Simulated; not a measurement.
The reference is TaS₂ in the CdI2 type structure (space group P-3m1, No. 164; a = 3.2774 Å, c = 5.5873 Å; layered, stacked along the Cartesian z axis; relaxed with 0.1 eV smearing). Axes: x lies along a and z along c of the hexagonal cell.

Method: PBEsol-D3(BJ) (PAW; 420 eV plane waves; no SOC).

For the base:

Volume per atom: 17.32 Å³

The change: uniaxial stress, 0.5 GPa compression along z, with the cell and atoms free to relax against it.

Problem. Estimate the effect on the volume per atom.

Solution. The volume per atom falls by 0.077 Å³ (17.32 Å³ → 17.25 Å³).

Load acts through the strain it causes; cell and atoms are relaxed under it. Stability under load was not tested beyond the relaxation. The final runs are not spin-polarised. An odd electron count without spin: TaS2.
